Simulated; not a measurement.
The parent structure is HfO$_{2}$ in the fluorite structure (space group Fm-3m, No. 225; a = 5.098 Å). Axes: x, y, z lie along the cube axes.

The values are results of PBE (plane waves to 420 eV, PAW, no spin-orbit coupling), not measurements.

For the base:

```
Quantity    Result
--------  --------
Band gap   3.75 eV
Pressure  0.00 GPa
```

Modification: tensor shear ε_xy = +0.29 % (engineering shear γ = 0.0058); the atoms relax in the strained cell.

Question: Estimate the effect on the band gap and pressure.

Answer: The band gap remains 3.75 eV; the pressure (mean of the normal stresses, compression positive) is nearly the same (0.00 GPa against 0.01 GPa).

Spin-orbit coupling, missing from the scalar runs, can matter with Hf. Whether these cells are dynamically stable was not tested. This is not the structure that HfO2 has at room temperature and ambient pressure.

The program is an electronic-structure code.
